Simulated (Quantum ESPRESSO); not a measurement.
**Quantum ESPRESSO run on Li2O (Fm-3m, 3 atoms in the cell): self-consistent single point**

Computed with PBE, PseudoDojo standard norm-conserving (PBE) pseudopotentials (plane waves; Quantum ESPRESSO).

This input was run:

```fortran
&control
    calculation = 'scf'
    outdir = './work'
    pseudo_dir = './'
    verbosity = 'high'
    tprnfor = .true.
    tstress = .true.
/
&system
    ibrav = 0
    nat = 3
    ntyp = 2
    ecutwfc = 85
    occupations = 'smearing'
    smearing = 'fermi-dirac'
    degauss = 0.00147
/
&electrons
    conv_thr = 1e-10
/
ATOMIC_SPECIES
Li     6.9400  Li.upf
O     15.9990  O.upf
ATOMIC_POSITIONS crystal
Li    0.7500000000    0.7500000000    0.7500000000
Li    0.2500000000    0.2500000000    0.2500000000
O     0.0000000000    0.0000000000    0.0000000000
K_POINTS automatic
6 6 6  0 0 0
CELL_PARAMETERS bohr
   0.0000000000     4.3100552197     4.3100552197
   4.3100552197     0.0000000000     4.3100552197
   4.3100552197     4.3100552197     0.0000000000
```

Output, abridged:

```
     Message from routine setup:
     using ibrav=0 with symmetry is DISCOURAGED, use correct ibrav instead
     G-vector sticks info
     --------------------
     sticks:   dense  smooth     PW     G-vecs:    dense   smooth      PW
     Sum         859     859    253                16865    16865    2741

     bravais-lattice index     =            0
     lattice parameter (alat)  =       6.0953  a.u.
     unit-cell volume          =     160.1321 (a.u.)^3
     number of atoms/cell      =            3
     number of atomic types    =            2
     number of electrons       =        12.00
     number of Kohn-Sham states=           10
     kinetic-energy cutoff     =      85.0000  Ry
     charge density cutoff     =     340.0000  Ry
     scf convergence threshold =      1.0E-10
     mixing beta               =       0.7000
     number of iterations used =            8  plain     mixing
     Exchange-correlation= PBE
                           (   1   4   3   4   0   0   0)

     crystal axes: (cart. coord. in units of alat)
               a(1) = (   0.000000   0.707107   0.707107 )
               a(2) = (   0.707107   0.000000   0.707107 )
               a(3) = (   0.707107   0.707107   0.000000 )

     reciprocal axes: (cart. coord. in units 2 pi/alat)
               b(1) = ( -0.707107  0.707107  0.707107 )
               b(2) = (  0.707107 -0.707107  0.707107 )
               b(3) = (  0.707107  0.707107 -0.707107 )

     ./Li.upf
     Pseudo is Norm-conserving, Zval =  3.0
     Using radial grid of 1944 points,  4 beta functions with:

     ./O.upf
     Pseudo is Norm-conserving + core correction, Zval =  6.0
     Using radial grid of  936 points,  5 beta functions with:

     atomic species   valence    mass     pseudopotential
     Li                3.00     6.94000     Li( 1.00)
     O                 6.00    15.99900     O ( 1.00)

     48 Sym. Ops., with inversion, found

   Cartesian axes

     site n.     atom                  positions (alat units)
         1        Li     tau(   1) = (   1.0606602   1.0606602   1.0606602  )
         2        Li     tau(   2) = (   0.3535534   0.3535534   0.3535534  )
         3        O      tau(   3) = (   0.0000000   0.0000000   0.0000000  )

   Crystallographic axes

     site n.     atom                  positions (cryst. coord.)
         1        Li     tau(   1) = (  0.7500000  0.7500000  0.7500000  )
         2        Li     tau(   2) = (  0.2500000  0.2500000  0.2500000  )
         3        O      tau(   3) = (  0.0000000  0.0000000  0.0000000  )

     number of k points=    16  Fermi-Dirac smearing, width (Ry)=  0.0015
                       cart. coord. in units 2pi/alat
        k(    1) = (   0.0000000   0.0000000   0.0000000), wk =   0.0092593
        k(    2) = (   0.1178511   0.1178511  -0.1178511), wk =   0.0740741
        k(    3) = (   0.2357023   0.2357023  -0.2357023), wk =   0.0740741
   [... 13 lines left out ...]

     Dense  grid:    16865 G-vectors     FFT dimensions: (  36,  36,  36)

     Initial potential from superposition of free atoms

     starting charge      11.9909, renormalised to      12.0000

     Self-consistent Calculation

     iteration #  1     ecut=    85.00 Ry     beta= 0.70
     Davidson diagonalization with overlap

---- Real-time Memory Report at c_bands before calling an iterative solver
            52 MiB given to the printing process from OS
            21 MiB allocation reported by mallinfo(arena+hblkhd)
------------------
     ethr =  1.00E-02,  avg # of iterations =  4.8

     total energy              =     -61.93940244 Ry
     estimated scf accuracy    <       0.44722990 Ry

     iteration #  2     ecut=    85.00 Ry     beta= 0.70
     Davidson diagonalization with overlap

---- Real-time Memory Report at c_bands before calling an iterative solver
            60 MiB given to the printing process from OS
            28 MiB allocation reported by mallinfo(arena+hblkhd)
------------------
     ethr =  3.73E-03,  avg # of iterations =  2.0

     total energy              =     -62.02775931 Ry
     estimated scf accuracy    <       0.57306702 Ry

     iteration #  3     ecut=    85.00 Ry     beta= 0.70
     Davidson diagonalization with overlap

---- Real-time Memory Report at c_bands before calling an iterative solver
            60 MiB given to the printing process from OS
            29 MiB allocation reported by mallinfo(arena+hblkhd)
------------------
     ethr =  3.73E-03,  avg # of iterations =  2.0

     total energy              =     -62.13758185 Ry
     estimated scf accuracy    <       0.00328993 Ry

   [... 5 blocks of this kind left out ...]

     iteration #  9     ecut=    85.00 Ry     beta= 0.70
     Davidson diagonalization with overlap

---- Real-time Memory Report at c_bands before calling an iterative solver
            66 MiB given to the printing process from OS
            32 MiB allocation reported by mallinfo(arena+hblkhd)
------------------
     ethr =  5.94E-11,  avg # of iterations =  1.1

     total energy              =     -62.13827598 Ry
     estimated scf accuracy    <          8.4E-10 Ry

     iteration # 10     ecut=    85.00 Ry     beta= 0.70
     Davidson diagonalization with overlap

---- Real-time Memory Report at c_bands before calling an iterative solver
            66 MiB given to the printing process from OS
            32 MiB allocation reported by mallinfo(arena+hblkhd)
------------------
     ethr =  6.99E-12,  avg # of iterations =  2.0

     End of self-consistent calculation

          k = 0.0000 0.0000 0.0000 (  2085 PWs)   bands (ev):

   -39.8144 -39.4431 -12.3887   3.0602   3.0602   3.0602   8.6257  15.2454
    15.2454  15.2454

     occupation numbers
     1.0000   1.0000   1.0000   1.0000   1.0000   1.0000   0.0000   0.0000
     0.0000   0.0000

          k = 0.1179 0.1179-0.1179 (  2112 PWs)   bands (ev):

   -39.7856 -39.4644 -12.3373   2.2033   2.9338   2.9338   9.3213  15.2725
    15.5933  15.5933

     occupation numbers
     1.0000   1.0000   1.0000   1.0000   1.0000   1.0000   0.0000   0.0000
     0.0000   0.0000

   [... 14 blocks of this kind left out ...]

     the Fermi energy is     3.8550 ev

!    total energy              =     -62.13827598 Ry
     estimated scf accuracy    <          3.4E-11 Ry
     smearing contrib. (-TS)   =       0.00000000 Ry
     internal energy E=F+TS    =     -62.13827598 Ry

     The total energy is F=E-TS. E is the sum of the following terms:
     one-electron contribution =     -23.86303527 Ry
     hartree contribution      =      14.80186006 Ry
     xc contribution           =     -15.38186055 Ry
     ewald contribution        =     -37.69524022 Ry

     convergence has been achieved in  10 iterations

     Forces acting on atoms (cartesian axes, Ry/au):

     atom    1 type  1   force =    -0.00000000    0.00000000    0.00000000
   [... zero for the other atoms too ...]

     Total force =     0.000000     Total SCF correction =     0.000000

          total   stress  (Ry/bohr**3)                   (kbar)     P=       34.04
   0.00023143   0.00000000   0.00000000           34.04        0.00        0.00
   0.00000000   0.00023143   0.00000000            0.00       34.04        0.00
   0.00000000   0.00000000   0.00023143            0.00        0.00       34.04

   JOB DONE.
```

The run converged in 10 iterations.

The starting cell comes from a database of computed structures (which also holds hypothetical and non-ambient phases and stackings), without a prior relaxation at this level. Its lattice was rescaled by a random factor within 2.5 % of one. With a pressure of about 3 GPa the cell is away from its equilibrium volume at this level.
